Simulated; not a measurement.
Step by step: formation energy of Al(C6Cl)4 (P31m) from the elements

Consider the formation energy of Al(C6Cl)4 (P31m) from the elements. Reaction: Al (fcc) + 24 C (graphite) + 2 Cl2 (gas) → Al(C6Cl)4 (P31m). A negative value means that the right-hand side lies lower. The value is per atom of the solid.

Al(C6Cl)4 (P31m), 29 atoms in the cell: graphite intercalated with AlCl4, with one carbon sheet of 24 atoms per cell and the Al and Cl between the sheets (the formula's brackets don't mark C6Cl groups); this is a structure built by hand that this text hasn't matched to a measured one. Conventional cell: a = b = 8.528 Å, c = 9.206 Å, α = β = 90.00°, γ = 120.00°.

The program with PAW potentials; structures come from PBE+D3(BJ) relaxations, nuclei static, no net charge. The program runs with its default PAW set. Other levels take these structures, unless marked own geometry. The lattices are those relaxed with PBE+D3(BJ), so at other levels the solids can be strained, which adds to the spread. Larger cells are relaxed from a start prepared with the learned potential CHGNet, on a coarser mesh till forces fall under 0.03 eV/Å, which some starts already meet. A dispersion term (D3(BJ), or D4 for r2SCAN) was computed beside these levels and is taken off wherever the name lacks it.

Total energies of the cells in eV, at zero smearing width. They compare only within one column; the weights balance every element.

```
cell              atoms  weight        r2SCAN  r2SCAN+D4 (own geometry)
----------------  -----  ------  ------------  ------------------------
Al(C6Cl)4 (P31m)     29      +1  -10921.97075              -10923.40063
Al (fcc)              1      −1    -540.41139                -540.53461
C (graphite)          4      −6   -1006.66207               -1006.97076
Cl2 (gas)             2      −2   -2167.03333               -2167.04159
```

r2SCAN: (-10921.97075) − (-540.41139) − 6 × (-1006.66207) − 2 × (-2167.03333) = -7.520 eV; dividing by 29 atoms gives -0.26 eV/atom.

r2SCAN+D4 (own geometry): (-10923.40063) − (-540.53461) − 6 × (-1006.97076) − 2 × (-2167.04159) = -6.958 eV; dividing by 29 atoms gives -0.24 eV/atom.

What follows from the r2SCAN value: A formula unit of Al(C6Cl)4 has 29 atoms, so it forms with -0.2593 × 29 = -7.520 eV, or -725.6 kJ/mol at 96.485 kJ/mol per eV.
